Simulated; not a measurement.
Adsorption energy and surface dipole of H on the 1x1 (0001) surface of WC-type WN (cut with top plane W), one in a 1x1 cell, started at the site 'hollow W-W-W', worked from the runs' numbers; total energies count from the potentials' own zero.

Calculation: PBE (plane waves to 420 eV, PAW).

Set-up: 8 atoms, 8.6 Å thick at the start under the adsorbate (thin: gaps and levels are the slab's own); mesh 12x12x1; 0.1 eV smearing; dipole correction on; 3 atoms held, the rest relaxed; symmetry of the start imposed; no spin, no spin-orbit, no U, no dispersion correction. At the end it is bonded to W. In PBE it is, or lies within 0.03 eV of, the lowest of the starts that converged.

| quantity | value |
|---|---|
| slab with the adsorbate | -42705.834 eV |
| clean slab, same cell and mesh | -42689.131 eV |
| reference, ½ H2(g) | -15.872 eV |
| area of the cell | 7.12 Å² |
| change of the step from the bottom to the top vacuum level | -0.761 eV |

Problem. What is the adsorption energy against this reference?

Solution. E(slab + adsorbate) − E(slab) − E(reference) = -0.83 eV, so in this state the adsorbate is more stable than in the reference, at a coverage of 14.04 a nm².

Problem. What dipole does adsorption add to the slab along the outward normal (Helmholtz relation, ε₀ = 0.005526 e/(V·Å))?

Solution. p = −ε₀·A·ΔV = 0.030 e·Å = 0.14 D; its positive end points to the vacuum, which lowers the vacuum level.
